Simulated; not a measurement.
Step by step: formation energy of RuSi2 (P4₂/mnm) from the elements

We look at the formation energy of RuSi2 (P4₂/mnm) from the elements. Reaction: Ru (hcp) + 2 Si (diamond) → RuSi2 (P4₂/mnm). Negative: the products are lower in energy. The value is per atom of the solid.

RuSi2 (P4₂/mnm), 6 atoms in the cell; this is a structure built by hand that this text hasn't matched to a measured one; spin state with PBE: run without spin. Conventional cell: a = 5.9620 Å, b = 5.9620 Å, c = 2.9748 Å, α = 90.00°, β = 90.00°, γ = 90.00°.

The program with PAW potentials; structures come from PBE relaxations, nuclei static, no net charge. The program runs with its default PAW set. Other levels take these structures. The lattices are those relaxed with PBE, so at other levels the solids can be strained, which adds to the spread. A dispersion term (D3(BJ), or D4 for r2SCAN) was computed beside these levels and is taken off wherever the name lacks it.

Total energies of the cells in eV, at zero smearing width. They compare only within one column; the weights balance every element.

| cell | atoms | weight | PBE | PBE+D3(BJ) |
|---|---|---|---|---|
| RuSi2 (P4₂/mnm) | 6 | +1 | -14301.71964 | -14304.05694 |
| Ru (hcp) | 2 | −1 | -11757.37694 | -11758.60678 |
| Si (diamond) | 2 | −2 | -1271.61962 | -1272.23499 |

PBE: (-14301.71964) − (-11757.37694) − 2 × (-1271.61962) = -1.103 eV; dividing by 6 atoms gives -0.18 eV/atom.

PBE+D3(BJ): (-14304.05694) − (-11758.60678) − 2 × (-1272.23499) = -0.980 eV; dividing by 6 atoms gives -0.16 eV/atom.

What follows from the PBE value: A formula unit of RuSi2 has 3 atoms, so it forms with -0.1839 × 3 = -0.552 eV, or -53.3 kJ/mol at 96.485 kJ/mol per eV.
